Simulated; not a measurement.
Consider this model of amorphous Si16La2O35 on rock-salt TiN (001). The frame is taken from a snapshot of dynamics held at 1440 K (mean kinetic temperature of the stretch 1390 K), run with the CHGNet potential and a short-range wall. O and N atoms were pushed apart under 1.9 Å during the dynamics, to hinder bonds among them. The film was packed at a set density and make-up, and crystal atoms are held in the hot stages. The stretch lasted under a few ps.

```
La2Ti36N36O35Si16
1.0
    9.00904     0.00000     0.00000
    0.00000     9.00904     0.00000
    0.00000     0.00000    18.53526
N Ti Si La O
36 36 16 2 35
Direct
  0.19719   0.19579   0.02173
  0.18547   0.51841   0.99574
  0.16763   0.89634   0.99972
  0.53539   0.18093   0.01717
  0.51389   0.50244   0.01312
  0.50209   0.84108   0.01324
  0.83258   0.19614   0.01668
  0.85733   0.52388   0.00615
  0.83852   0.84414   0.02297
  0.98578   0.01648   0.13515
  0.02171   0.30836   0.12017
  0.01264   0.65972   0.11729
  0.33913   0.01656   0.13485
  0.34225   0.35797   0.13018
  0.34849   0.66872   0.10709
  0.64904   0.00133   0.13761
  0.67970   0.36125   0.13859
  0.66936   0.66473   0.13002
  0.15314   0.16840   0.25491
  0.17208   0.48299   0.24794
  0.16401   0.81795   0.23378
  0.50226   0.19118   0.25204
  0.51027   0.49654   0.24627
  0.49566   0.81695   0.24666
  0.83744   0.17125   0.25026
  0.84488   0.49037   0.26545
  0.84946   0.82361   0.25011
  0.00601   0.99702   0.37101
  0.02148   0.32514   0.37383
  0.01650   0.64526   0.36241
  0.35488   0.98577   0.36067
  0.34009   0.32521   0.35981
  0.34180   0.68237   0.36139
  0.67907   0.99695   0.36824
  0.67615   0.31133   0.37613
  0.69310   0.68255   0.35269
  0.00021   0.00729   0.03067
  0.00955   0.34525   0.00880
  0.99075   0.67532   0.99849
  0.33651   0.04764   0.99072
  0.37409   0.34896   0.02269
  0.35732   0.65985   0.99196
  0.64375   0.01390   0.02813
  0.69572   0.32807   0.97237
  0.67139   0.65371   0.00255
  0.16938   0.20009   0.14672
  0.16277   0.49786   0.10824
  0.15496   0.86454   0.13119
  0.52261   0.19549   0.13039
  0.50538   0.51033   0.13734
  0.50804   0.82743   0.12456
  0.81707   0.16797   0.14525
  0.83174   0.51174   0.10734
  0.82755   0.84588   0.13342
  0.99525   0.00725   0.25520
  0.99668   0.34260   0.24531
  0.01024   0.64044   0.25014
  0.33280   0.00400   0.24449
  0.32342   0.34589   0.24664
  0.35427   0.66164   0.24131
  0.67341   0.99049   0.25032
  0.66015   0.32932   0.26020
  0.65805   0.67004   0.24858
  0.15070   0.15902   0.35433
  0.16309   0.48804   0.37300
  0.20989   0.83702   0.35662
  0.51683   0.16503   0.35685
  0.50159   0.46613   0.36534
  0.52788   0.79512   0.36304
  0.81983   0.15169   0.36400
  0.86377   0.49195   0.37897
  0.88195   0.82773   0.36786
  0.18281   0.63725   0.54085
  0.25442   0.04426   0.60614
  0.59402   0.71405   0.83260
  0.01847   0.38070   0.81145
  0.66556   0.46397   0.53481
  0.43789   0.21408   0.70483
  0.12234   0.75497   0.68984
  0.87540   0.67531   0.81649
  0.98093   0.13908   0.68753
  0.71698   0.22167   0.63877
  0.17840   0.97739   0.50177
  0.31372   0.51644   0.77605
  0.11954   0.86086   0.91764
  0.38459   0.00708   0.82854
  0.48448   0.68000   0.51675
  0.87997   0.15173   0.92426
  0.98728   0.25719   0.52423
  0.81161   0.85768   0.57718
  0.72129   0.67379   0.77283
  0.18256   0.46689   0.51586
  0.89626   0.49252   0.81557
  0.88007   0.27603   0.64857
  0.70614   0.16438   0.89485
  0.74297   0.08695   0.57634
  0.14662   0.17643   0.62927
  0.36025   0.65989   0.57629
  0.97951   0.97719   0.49461
  0.72413   0.72484   0.89338
  0.20241   0.77916   0.48256
  0.18278   0.13615   0.45950
  0.36412   0.38868   0.71523
  0.07274   0.68486   0.60736
  0.54078   0.88412   0.84373
  0.35927   0.12854   0.76759
  0.53078   0.83926   0.47481
  0.44488   0.59020   0.82081
  0.41976   0.12023   0.62632
  0.98774   0.74272   0.75104
  0.00084   0.22775   0.76477
  0.65081   0.64551   0.57202
  0.61337   0.33091   0.58626
  0.50819   0.50332   0.47988
  0.22417   0.90726   0.67195
  0.96500   0.99162   0.91074
  0.24569   0.64748   0.72470
  0.91013   0.98248   0.68483
  0.82830   0.48036   0.49804
  0.00371   0.72653   0.89596
  0.63669   0.20364   0.71375
  0.39178   0.09653   0.90362
  0.23046   0.91764   0.84652
  0.00734   0.29186   0.89880
  0.18067   0.44989   0.82131
```

These are PBE, scalar-relativistic without spin-orbit coupling (plane waves to 420 eV, PAW) values and carry that method's errors. Sampling: a 2×2×1 Γ-centred mesh; Fermi-Dirac width 0.1 eV; no spin polarisation.

Question: What static pressure (without the ions' kinetic part) does the frame have on this sampling and cutoff?

Answer: 1.76 GPa

Question: Give the DFT forces beside those of the CHGNet potential, and the mean absolute difference of the components.

Answer: 
```json
[
 {"atom": "N1", "Fx": "-0.79", "Fy": "-0.80", "Fz": "-0.74", "Fx CHGNet": "-0.49", "Fy CHGNet": "-0.26", "Fz CHGNet": "-0.30"},
 {"atom": "N2", "Fx": "-0.38", "Fy": "-0.31", "Fz": "0.47", "Fx CHGNet": "-0.16", "Fy CHGNet": "0.01", "Fz CHGNet": "0.78"},
 {"atom": "N3", "Fx": "2.02", "Fy": "-2.37", "Fz": "1.91", "Fx CHGNet": "2.05", "Fy CHGNet": "-2.36", "Fz CHGNet": "1.51"},
 {"atom": "N4", "Fx": "-2.69", "Fy": "2.44", "Fz": "0.50", "Fx CHGNet": "-2.14", "Fy CHGNet": "2.08", "Fz CHGNet": "0.59"},
 {"atom": "N5", "Fx": "1.61", "Fy": "0.47", "Fz": "-1.87", "Fx CHGNet": "1.34", "Fy CHGNet": "0.45", "Fz CHGNet": "-0.92"},
 {"atom": "N6", "Fx": "0.38", "Fy": "0.63", "Fz": "-0.79", "Fx CHGNet": "0.11", "Fy CHGNet": "0.24", "Fz CHGNet": "-0.16"},
 {"atom": "N7", "Fx": "1.82", "Fy": "-2.19", "Fz": "-0.36", "Fx CHGNet": "1.66", "Fy CHGNet": "-1.83", "Fz CHGNet": "0.22"},
 {"atom": "N8", "Fx": "-2.41", "Fy": "-3.16", "Fz": "-2.69", "Fx CHGNet": "-1.98", "Fy CHGNet": "-2.60", "Fz CHGNet": "-1.58"},
 {"atom": "N9", "Fx": "0.03", "Fy": "0.33", "Fz": "0.34", "Fx CHGNet": "-0.17", "Fy CHGNet": "0.02", "Fz CHGNet": "0.49"},
 {"atom": "N10", "Fx": "0.87", "Fy": "-0.37", "Fz": "1.05", "Fx CHGNet": "0.91", "Fy CHGNet": "-0.64", "Fz CHGNet": "0.83"},
 {"atom": "N11", "Fx": "-4.79", "Fy": "4.97", "Fz": "-0.05", "Fx CHGNet": "-4.51", "Fy CHGNet": "4.42", "Fz CHGNet": "-0.06"},
 {"atom": "N12", "Fx": "-0.83", "Fy": "1.01", "Fz": "0.61", "Fx CHGNet": "-0.30", "Fy CHGNet": "0.73", "Fz CHGNet": "0.63"},
 {"atom": "N13", "Fx": "-0.79", "Fy": "-0.68", "Fz": "-0.20", "Fx CHGNet": "-0.24", "Fy CHGNet": "-0.37", "Fz CHGNet": "-0.20"},
 {"atom": "N14", "Fx": "-0.43", "Fy": "-1.32", "Fz": "0.38", "Fx CHGNet": "0.02", "Fy CHGNet": "-1.13", "Fz CHGNet": "0.16"},
 {"atom": "N15", "Fx": "-1.15", "Fy": "0.34", "Fz": "1.18", "Fx CHGNet": "-1.23", "Fy CHGNet": "0.35", "Fz CHGNet": "0.90"},
 {"atom": "N16", "Fx": "1.71", "Fy": "0.71", "Fz": "-0.38", "Fx CHGNet": "1.38", "Fy CHGNet": "0.56", "Fz CHGNet": "-0.19"},
 {"atom": "N17", "Fx": "-0.12", "Fy": "-1.85", "Fz": "-0.13", "Fx CHGNet": "0.12", "Fy CHGNet": "-1.25", "Fz CHGNet": "0.24"},
 {"atom": "N18", "Fx": "0.53", "Fy": "1.08", "Fz": "-0.88", "Fx CHGNet": "0.81", "Fy CHGNet": "0.77", "Fz CHGNet": "-0.60"},
 {"atom": "N19", "Fx": "1.80", "Fy": "0.36", "Fz": "-2.67", "Fx CHGNet": "1.45", "Fy CHGNet": "0.05", "Fz CHGNet": "-2.56"},
 {"atom": "N20", "Fx": "-1.48", "Fy": "3.09", "Fz": "0.38", "Fx CHGNet": "-1.00", "Fy CHGNet": "2.51", "Fz CHGNet": "0.18"},
 {"atom": "N21", "Fx": "1.19", "Fy": "1.26", "Fz": "2.08", "Fx CHGNet": "0.77", "Fy CHGNet": "0.76", "Fz CHGNet": "1.43"},
 {"atom": "N22", "Fx": "-0.59", "Fy": "-3.14", "Fz": "-0.88", "Fx CHGNet": "-0.63", "Fy CHGNet": "-2.75", "Fz CHGNet": "-0.89"},
 {"atom": "N23", "Fx": "-0.81", "Fy": "-0.10", "Fz": "1.57", "Fx CHGNet": "-0.57", "Fy CHGNet": "0.19", "Fz CHGNet": "1.33"},
 {"atom": "N24", "Fx": "1.29", "Fy": "2.47", "Fz": "0.10", "Fx CHGNet": "0.94", "Fy CHGNet": "2.31", "Fz CHGNet": "-0.21"},
 {"atom": "N25", "Fx": "-1.07", "Fy": "-0.58", "Fz": "1.48", "Fx CHGNet": "-0.81", "Fy CHGNet": "-0.52", "Fz CHGNet": "1.01"},
 {"atom": "N26", "Fx": "-0.84", "Fy": "0.84", "Fz": "-0.53", "Fx CHGNet": "-0.71", "Fy CHGNet": "0.38", "Fz CHGNet": "-0.24"},
 {"atom": "N27", "Fx": "-0.63", "Fy": "0.38", "Fz": "0.34", "Fx CHGNet": "-0.45", "Fy CHGNet": "0.49", "Fz CHGNet": "0.03"},
 {"atom": "N28", "Fx": "0.63", "Fy": "-0.19", "Fz": "-2.31", "Fx CHGNet": "-0.03", "Fy CHGNet": "-0.29", "Fz CHGNet": "-3.16"},
 {"atom": "N29", "Fx": "-2.48", "Fy": "0.45", "Fz": "0.43", "Fx CHGNet": "-1.97", "Fy CHGNet": "0.39", "Fz CHGNet": "0.04"},
 {"atom": "N30", "Fx": "0.21", "Fy": "1.75", "Fz": "1.10", "Fx CHGNet": "0.15", "Fy CHGNet": "1.23", "Fz CHGNet": "0.23"},
 {"atom": "N31", "Fx": "-0.43", "Fy": "0.96", "Fz": "-0.44", "Fx CHGNet": "0.11", "Fy CHGNet": "1.11", "Fz CHGNet": "-1.09"},
 {"atom": "N32", "Fx": "-0.19", "Fy": "0.19", "Fz": "0.46", "Fx CHGNet": "0.25", "Fy CHGNet": "0.51", "Fz CHGNet": "0.18"},
 {"atom": "N33", "Fx": "1.39", "Fy": "-3.68", "Fz": "0.03", "Fx CHGNet": "0.90", "Fy CHGNet": "-3.26", "Fz CHGNet": "-0.64"},
 {"atom": "N34", "Fx": "-0.27", "Fy": "-0.74", "Fz": "-0.56", "Fx CHGNet": "-0.20", "Fy CHGNet": "-0.50", "Fz CHGNet": "-0.95"},
 {"atom": "N35", "Fx": "-0.56", "Fy": "1.70", "Fz": "0.24", "Fx CHGNet": "-0.17", "Fy CHGNet": "1.52", "Fz CHGNet": "-0.24"},
 {"atom": "N36", "Fx": "0.42", "Fy": "-2.29", "Fz": "2.20", "Fx CHGNet": "1.13", "Fy CHGNet": "-2.20", "Fz CHGNet": "1.38"},
 {"atom": "Ti37", "Fx": "-2.11", "Fy": "1.55", "Fz": "-0.49", "Fx CHGNet": "-1.72", "Fy CHGNet": "1.67", "Fz CHGNet": "-0.32"},
 {"atom": "Ti38", "Fx": "2.74", "Fy": "1.00", "Fz": "1.03", "Fx CHGNet": "1.54", "Fy CHGNet": "-0.04", "Fz CHGNet": "-0.05"},
 {"atom": "Ti39", "Fx": "1.47", "Fy": "0.17", "Fz": "3.50", "Fx CHGNet": "1.38", "Fy CHGNet": "1.02", "Fz CHGNet": "1.90"},
 {"atom": "Ti40", "Fx": "0.35", "Fy": "-0.15", "Fz": "3.92", "Fx CHGNet": "0.30", "Fy CHGNet": "-0.41", "Fz CHGNet": "2.59"},
 {"atom": "Ti41", "Fx": "-2.36", "Fy": "-1.16", "Fz": "-0.26", "Fx CHGNet": "-1.51", "Fy CHGNet": "-1.09", "Fz CHGNet": "-0.45"},
 {"atom": "Ti42", "Fx": "-0.42", "Fy": "0.54", "Fz": "3.52", "Fx CHGNet": "-0.24", "Fy CHGNet": "0.44", "Fz CHGNet": "1.73"},
 {"atom": "Ti43", "Fx": "2.90", "Fy": "-2.80", "Fz": "-0.67", "Fx CHGNet": "2.12", "Fy CHGNet": "-2.11", "Fz CHGNet": "-0.72"},
 {"atom": "Ti44", "Fx": "-2.95", "Fy": "1.04", "Fz": "1.12", "Fx CHGNet": "-2.00", "Fy CHGNet": "0.83", "Fz CHGNet": "0.47"},
 {"atom": "Ti45", "Fx": "0.41", "Fy": "2.90", "Fz": "1.12", "Fx CHGNet": "0.06", "Fy CHGNet": "1.97", "Fz CHGNet": "0.17"},
 {"atom": "Ti46", "Fx": "4.08", "Fy": "-4.72", "Fz": "-1.93", "Fx CHGNet": "3.62", "Fy CHGNet": "-3.94", "Fz CHGNet": "-1.14"},
 {"atom": "Ti47", "Fx": "1.30", "Fy": "2.04", "Fz": "0.94", "Fx CHGNet": "0.70", "Fy CHGNet": "1.38", "Fz CHGNet": "0.56"},
 {"atom": "Ti48", "Fx": "1.71", "Fy": "-1.55", "Fz": "-0.30", "Fx CHGNet": "1.12", "Fy CHGNet": "-1.18", "Fz CHGNet": "-0.23"},
 {"atom": "Ti49", "Fx": "-1.72", "Fy": "-0.90", "Fz": "1.19", "Fx CHGNet": "-1.29", "Fy CHGNet": "-0.42", "Fz CHGNet": "0.81"},
 {"atom": "Ti50", "Fx": "0.91", "Fy": "-0.06", "Fz": "-1.32", "Fx CHGNet": "0.41", "Fy CHGNet": "0.18", "Fz CHGNet": "-1.01"},
 {"atom": "Ti51", "Fx": "-1.36", "Fy": "-0.13", "Fz": "0.11", "Fx CHGNet": "-1.13", "Fy CHGNet": "0.12", "Fz CHGNet": "0.07"},
 {"atom": "Ti52", "Fx": "1.16", "Fy": "0.57", "Fz": "-1.63", "Fx CHGNet": "0.64", "Fy CHGNet": "0.73", "Fz CHGNet": "-1.52"},
 {"atom": "Ti53", "Fx": "0.56", "Fy": "-0.29", "Fz": "3.69", "Fx CHGNet": "0.15", "Fy CHGNet": "-0.28", "Fz CHGNet": "2.53"},
 {"atom": "Ti54", "Fx": "0.18", "Fy": "-1.54", "Fz": "0.01", "Fx CHGNet": "0.18", "Fy CHGNet": "-1.07", "Fz CHGNet": "0.01"},
 {"atom": "Ti55", "Fx": "0.04", "Fy": "-1.76", "Fz": "-2.14", "Fx CHGNet": "-0.11", "Fy CHGNet": "-1.40", "Fz CHGNet": "-0.84"},
 {"atom": "Ti56", "Fx": "0.29", "Fy": "-1.45", "Fz": "1.00", "Fx CHGNet": "-0.43", "Fy CHGNet": "-0.57", "Fz CHGNet": "0.23"},
 {"atom": "Ti57", "Fx": "-0.34", "Fy": "1.47", "Fz": "-0.59", "Fx CHGNet": "-0.23", "Fy CHGNet": "1.18", "Fz CHGNet": "-0.73"},
 {"atom": "Ti58", "Fx": "0.96", "Fy": "-0.43", "Fz": "-0.15", "Fx CHGNet": "0.41", "Fy CHGNet": "-0.26", "Fz CHGNet": "-0.04"},
 {"atom": "Ti59", "Fx": "2.24", "Fy": "-1.49", "Fz": "0.20", "Fx CHGNet": "1.79", "Fy CHGNet": "-1.33", "Fz CHGNet": "0.18"},
 {"atom": "Ti60", "Fx": "-2.78", "Fy": "0.20", "Fz": "0.70", "Fx CHGNet": "-2.33", "Fy CHGNet": "-0.35", "Fz CHGNet": "0.10"},
 {"atom": "Ti61", "Fx": "-0.53", "Fy": "-0.10", "Fz": "-0.30", "Fx CHGNet": "-0.25", "Fy CHGNet": "-0.14", "Fz CHGNet": "0.15"},
 {"atom": "Ti62", "Fx": "2.52", "Fy": "1.76", "Fz": "-1.32", "Fx CHGNet": "2.04", "Fy CHGNet": "1.48", "Fz CHGNet": "-0.97"},
 {"atom": "Ti63", "Fx": "3.03", "Fy": "-1.01", "Fz": "-1.06", "Fx CHGNet": "2.27", "Fy CHGNet": "-0.85", "Fz CHGNet": "-0.90"},
 {"atom": "Ti64", "Fx": "2.29", "Fy": "0.76", "Fz": "2.78", "Fx CHGNet": "1.81", "Fy CHGNet": "-0.13", "Fz CHGNet": "3.26"},
 {"atom": "Ti65", "Fx": "2.15", "Fy": "-0.15", "Fz": "-1.15", "Fx CHGNet": "1.68", "Fy CHGNet": "0.04", "Fz CHGNet": "-0.17"},
 {"atom": "Ti66", "Fx": "-2.54", "Fy": "-0.42", "Fz": "-0.96", "Fx CHGNet": "-2.16", "Fy CHGNet": "0.19", "Fz CHGNet": "0.23"},
 {"atom": "Ti67", "Fx": "-2.34", "Fy": "-1.86", "Fz": "0.42", "Fx CHGNet": "-1.84", "Fy CHGNet": "-1.52", "Fz CHGNet": "0.87"},
 {"atom": "Ti68", "Fx": "0.15", "Fy": "1.61", "Fz": "-0.72", "Fx CHGNet": "-0.21", "Fy CHGNet": "1.12", "Fz CHGNet": "-0.05"},
 {"atom": "Ti69", "Fx": "-1.10", "Fy": "4.03", "Fz": "0.95", "Fx CHGNet": "-1.09", "Fy CHGNet": "3.17", "Fz CHGNet": "1.36"},
 {"atom": "Ti70", "Fx": "1.70", "Fy": "0.49", "Fz": "-1.14", "Fx CHGNet": "1.63", "Fy CHGNet": "-0.05", "Fz CHGNet": "-0.09"},
 {"atom": "Ti71", "Fx": "-1.78", "Fy": "-0.64", "Fz": "-1.55", "Fx CHGNet": "-1.24", "Fy CHGNet": "-0.06", "Fz CHGNet": "-0.54"},
 {"atom": "Ti72", "Fx": "-2.07", "Fy": "-0.48", "Fz": "-2.16", "Fx CHGNet": "-1.28", "Fy CHGNet": "-0.22", "Fz CHGNet": "-0.58"},
 {"atom": "Si73", "Fx": "2.91", "Fy": "-0.32", "Fz": "0.33", "Fx CHGNet": "2.77", "Fy CHGNet": "0.10", "Fz CHGNet": "0.31"},
 {"atom": "Si74", "Fx": "2.57", "Fy": "-2.43", "Fz": "3.75", "Fx CHGNet": "1.66", "Fy CHGNet": "-2.28", "Fz CHGNet": "1.72"},
 {"atom": "Si75", "Fx": "-1.47", "Fy": "-0.27", "Fz": "-0.31", "Fx CHGNet": "-1.94", "Fy CHGNet": "-0.52", "Fz CHGNet": "-0.73"},
 {"atom": "Si76", "Fx": "3.00", "Fy": "-5.75", "Fz": "3.62", "Fx CHGNet": "2.81", "Fy CHGNet": "-4.98", "Fz CHGNet": "2.11"},
 {"atom": "Si77", "Fx": "-1.18", "Fy": "3.44", "Fz": "-1.15", "Fx CHGNet": "-0.54", "Fy CHGNet": "2.62", "Fz CHGNet": "-0.54"},
 {"atom": "Si78", "Fx": "1.90", "Fy": "2.57", "Fz": "-1.54", "Fx CHGNet": "1.62", "Fy CHGNet": "2.18", "Fz CHGNet": "-1.87"},
 {"atom": "Si79", "Fx": "0.83", "Fy": "0.10", "Fz": "1.00", "Fx CHGNet": "0.66", "Fy CHGNet": "0.20", "Fz CHGNet": "0.69"},
 {"atom": "Si80", "Fx": "1.71", "Fy": "0.87", "Fz": "1.57", "Fx CHGNet": "1.75", "Fy CHGNet": "0.73", "Fz CHGNet": "0.69"},
 {"atom": "Si81", "Fx": "2.44", "Fy": "2.34", "Fz": "0.82", "Fx CHGNet": "2.10", "Fy CHGNet": "2.02", "Fz CHGNet": "0.20"},
 {"atom": "Si82", "Fx": "-3.18", "Fy": "-2.33", "Fz": "-4.14", "Fx CHGNet": "-2.69", "Fy CHGNet": "-1.99", "Fz CHGNet": "-3.81"},
 {"atom": "Si83", "Fx": "-3.09", "Fy": "-2.32", "Fz": "-3.44", "Fx CHGNet": "-1.96", "Fy CHGNet": "-1.50", "Fz CHGNet": "-0.87"},
 {"atom": "Si84", "Fx": "0.41", "Fy": "0.58", "Fz": "-3.33", "Fx CHGNet": "0.32", "Fy CHGNet": "0.53", "Fz CHGNet": "-3.36"},
 {"atom": "Si85", "Fx": "-0.62", "Fy": "2.49", "Fz": "-6.20", "Fx CHGNet": "-0.64", "Fy CHGNet": "2.35", "Fz CHGNet": "-4.30"},
 {"atom": "Si86", "Fx": "1.05", "Fy": "-2.85", "Fz": "3.67", "Fx CHGNet": "1.29", "Fy CHGNet": "-2.98", "Fz CHGNet": "2.16"},
 {"atom": "Si87", "Fx": "3.12", "Fy": "1.20", "Fz": "-0.42", "Fx CHGNet": "2.55", "Fy CHGNet": "1.58", "Fz CHGNet": "0.04"},
 {"atom": "Si88", "Fx": "0.09", "Fy": "-0.73", "Fz": "-2.03", "Fx CHGNet": "-0.05", "Fy CHGNet": "-0.35", "Fz CHGNet": "-1.25"},
 {"atom": "La89", "Fx": "0.65", "Fy": "0.96", "Fz": "-2.43", "Fx CHGNet": "0.56", "Fy CHGNet": "0.36", "Fz CHGNet": "-1.32"},
 {"atom": "La90", "Fx": "0.20", "Fy": "-0.09", "Fz": "-0.42", "Fx CHGNet": "0.46", "Fy CHGNet": "0.06", "Fz CHGNet": "-0.10"},
 {"atom": "O91", "Fx": "-2.34", "Fy": "0.62", "Fz": "-2.79", "Fx CHGNet": "-2.31", "Fy CHGNet": "0.63", "Fz CHGNet": "-2.41"},
 {"atom": "O92", "Fx": "-1.60", "Fy": "0.65", "Fz": "-0.98", "Fx CHGNet": "-1.41", "Fy CHGNet": "0.15", "Fz CHGNet": "-0.86"},
 {"atom": "O93", "Fx": "-3.02", "Fy": "3.01", "Fz": "-0.14", "Fx CHGNet": "-2.78", "Fy CHGNet": "2.73", "Fz CHGNet": "0.19"},
 {"atom": "O94", "Fx": "2.75", "Fy": "1.31", "Fz": "0.41", "Fx CHGNet": "2.50", "Fy CHGNet": "1.33", "Fz CHGNet": "0.29"},
 {"atom": "O95", "Fx": "1.76", "Fy": "1.25", "Fz": "0.00", "Fx CHGNet": "1.46", "Fy CHGNet": "0.76", "Fz CHGNet": "0.18"},
 {"atom": "O96", "Fx": "-0.56", "Fy": "1.46", "Fz": "1.02", "Fx CHGNet": "-0.63", "Fy CHGNet": "1.15", "Fz CHGNet": "0.96"},
 {"atom": "O97", "Fx": "-3.92", "Fy": "1.12", "Fz": "2.20", "Fx CHGNet": "-3.39", "Fy CHGNet": "1.08", "Fz CHGNet": "1.92"},
 {"atom": "O98", "Fx": "-2.03", "Fy": "0.16", "Fz": "0.33", "Fx CHGNet": "-1.87", "Fy CHGNet": "0.09", "Fz CHGNet": "0.26"},
 {"atom": "O99", "Fx": "1.06", "Fy": "-0.98", "Fz": "3.17", "Fx CHGNet": "0.49", "Fy CHGNet": "-0.74", "Fz CHGNet": "2.56"},
 {"atom": "O100", "Fx": "0.83", "Fy": "-2.07", "Fz": "0.96", "Fx CHGNet": "1.05", "Fy CHGNet": "-1.86", "Fz CHGNet": "1.81"},
 {"atom": "O101", "Fx": "-1.02", "Fy": "1.87", "Fz": "-0.09", "Fx CHGNet": "-1.03", "Fy CHGNet": "0.87", "Fz CHGNet": "-0.42"},
 {"atom": "O102", "Fx": "1.58", "Fy": "0.31", "Fz": "2.24", "Fx CHGNet": "1.13", "Fy CHGNet": "0.69", "Fz CHGNet": "0.44"},
 {"atom": "O103", "Fx": "1.56", "Fy": "-1.88", "Fz": "-0.15", "Fx CHGNet": "1.46", "Fy CHGNet": "-1.55", "Fz CHGNet": "-0.09"},
 {"atom": "O104", "Fx": "-1.24", "Fy": "0.81", "Fz": "1.22", "Fx CHGNet": "-1.04", "Fy CHGNet": "0.53", "Fz CHGNet": "0.88"},
 {"atom": "O105", "Fx": "-3.34", "Fy": "2.13", "Fz": "-2.47", "Fx CHGNet": "-3.36", "Fy CHGNet": "2.21", "Fz CHGNet": "-2.13"},
 {"atom": "O106", "Fx": "-0.17", "Fy": "-1.18", "Fz": "0.38", "Fx CHGNet": "-0.15", "Fy CHGNet": "-1.22", "Fz CHGNet": "0.82"},
 {"atom": "O107", "Fx": "-0.69", "Fy": "-2.88", "Fz": "1.35", "Fx CHGNet": "-0.53", "Fy CHGNet": "-2.69", "Fz CHGNet": "0.70"},
 {"atom": "O108", "Fx": "2.52", "Fy": "1.31", "Fz": "1.50", "Fx CHGNet": "2.55", "Fy CHGNet": "1.39", "Fz CHGNet": "1.43"},
 {"atom": "O109", "Fx": "-0.76", "Fy": "0.27", "Fz": "0.92", "Fx CHGNet": "-0.39", "Fy CHGNet": "0.54", "Fz CHGNet": "1.11"},
 {"atom": "O110", "Fx": "0.25", "Fy": "0.03", "Fz": "-0.48", "Fx CHGNet": "0.11", "Fy CHGNet": "0.07", "Fz CHGNet": "-0.08"},
 {"atom": "O111", "Fx": "0.66", "Fy": "-0.20", "Fz": "-0.71", "Fx CHGNet": "0.67", "Fy CHGNet": "-0.03", "Fz CHGNet": "-0.31"},
 {"atom": "O112", "Fx": "-1.32", "Fy": "-1.49", "Fz": "-0.94", "Fx CHGNet": "-1.30", "Fy CHGNet": "-1.46", "Fz CHGNet": "-1.21"},
 {"atom": "O113", "Fx": "0.88", "Fy": "0.81", "Fz": "0.53", "Fx CHGNet": "0.57", "Fy CHGNet": "0.66", "Fz CHGNet": "0.50"},
 {"atom": "O114", "Fx": "1.64", "Fy": "0.56", "Fz": "0.79", "Fx CHGNet": "1.35", "Fy CHGNet": "0.58", "Fz CHGNet": "0.36"},
 {"atom": "O115", "Fx": "-0.83", "Fy": "0.46", "Fz": "-0.85", "Fx CHGNet": "-0.95", "Fy CHGNet": "0.24", "Fz CHGNet": "-0.55"},
 {"atom": "O116", "Fx": "0.91", "Fy": "0.96", "Fz": "-0.10", "Fx CHGNet": "0.42", "Fy CHGNet": "0.76", "Fz CHGNet": "0.02"},
 {"atom": "O117", "Fx": "0.50", "Fy": "-0.52", "Fz": "0.01", "Fx CHGNet": "0.58", "Fy CHGNet": "-0.64", "Fz CHGNet": "0.20"},
 {"atom": "O118", "Fx": "0.16", "Fy": "-0.43", "Fz": "-0.38", "Fx CHGNet": "0.03", "Fy CHGNet": "-0.62", "Fz CHGNet": "-0.28"},
 {"atom": "O119", "Fx": "-0.31", "Fy": "-1.18", "Fz": "0.07", "Fx CHGNet": "-0.19", "Fy CHGNet": "-1.08", "Fz CHGNet": "-0.28"},
 {"atom": "O120", "Fx": "-0.26", "Fy": "-1.07", "Fz": "-2.67", "Fx CHGNet": "0.07", "Fy CHGNet": "-1.16", "Fz CHGNet": "-2.04"},
 {"atom": "O121", "Fx": "-3.56", "Fy": "0.14", "Fz": "1.05", "Fx CHGNet": "-3.08", "Fy CHGNet": "0.03", "Fz CHGNet": "1.11"},
 {"atom": "O122", "Fx": "0.69", "Fy": "1.33", "Fz": "-1.86", "Fx CHGNet": "0.59", "Fy CHGNet": "1.46", "Fz CHGNet": "-0.63"},
 {"atom": "O123", "Fx": "-1.43", "Fy": "-1.70", "Fz": "0.09", "Fx CHGNet": "-1.26", "Fy CHGNet": "-1.46", "Fz CHGNet": "0.45"},
 {"atom": "O124", "Fx": "-1.49", "Fy": "-0.68", "Fz": "-1.28", "Fx CHGNet": "-0.87", "Fy CHGNet": "-0.24", "Fz CHGNet": "-0.55"},
 {"atom": "O125", "Fx": "-0.10", "Fy": "-0.43", "Fz": "0.51", "Fx CHGNet": "-0.34", "Fy CHGNet": "-0.59", "Fz CHGNet": "0.82"}
]
```
(forces in eV/Å)
Mean absolute difference 0.391 eV/Å against an r.m.s. DFT component of 1.70 eV/Å.
